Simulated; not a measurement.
MoSi2N4 (model structure, P6₃/mmc, No. 194, 14 atoms in the cell), treated with dielectric-dependent PBEsol hybrid (PAW).

Settings: plane-wave cutoff 460 eV, 9×9×1 k mesh (along the axes of the cell as run), Fermi–Dirac smearing 0.01 eV, no spin polarisation, exact-exchange fraction 0.140 as found, scalar-relativistic PAW data made under PBE.

Cell (relaxed with PBE-D3(BJ)):

```cif
data_Mo2N8Si4
_chemical_formula_sum 'Mo2 N8 Si4'
_space_group_name_H-M_alt 'P 1'
_space_group_IT_number 1
_cell_length_a 2.89213
_cell_length_b 2.89213
_cell_length_c 20.66774
_cell_angle_alpha 90.000
_cell_angle_beta 90.000
_cell_angle_gamma 120.000
loop_
_space_group_symop_operation_xyz
  'x, y, z'
loop_
_atom_site_label
_atom_site_type_symbol
_atom_site_fract_x
_atom_site_fract_y
_atom_site_fract_z
_atom_site_occupancy
Mo1 Mo 0.33333 0.66667 0.25000 1
Mo2 Mo 0.66667 0.33333 0.75000 1
N1 N 0.66667 0.33333 0.31015 1
N2 N 0.33333 0.66667 0.81015 1
N3 N 0.33333 0.66667 0.68985 1
N4 N 0.66667 0.33333 0.18985 1
Si1 Si 0.66667 0.33333 0.39430 1
Si2 Si 0.33333 0.66667 0.89430 1
Si3 Si 0.33333 0.66667 0.60570 1
Si4 Si 0.66667 0.33333 0.10570 1
N5 N 0.00000 0.00000 0.41894 1
N6 N 0.00000 0.00000 0.91894 1
N7 N 0.00000 0.00000 0.58106 1
N8 N 0.00000 0.00000 0.08106 1
```

Question: Estimate the band gap and direct gap at Γ that the calculation returns.

Answer: 
band gap: 2.40 eV (on the SCF k mesh)
direct gap at Γ: 3.64 eV

Note: the relaxation could raise the start's symmetry but not lower it, so the cell can be a saddle point; cell and atoms aren't relaxed at this level (largest force component 0.33 eV/Å, pressure -4.4 GPa); the layer spacing is the one from PBE-D3(BJ), which includes dispersion.

Spin–orbit coupling is not included.

The computed numbers hold no vibrational or temperature effects.

It cost around 2.5 core-hours (rough) of CPU time.

A model structure was made by putting elements into a prototype or built by hand; it is no filed structure, need not be a known phase, and can be a saddle point held by its symmetry.
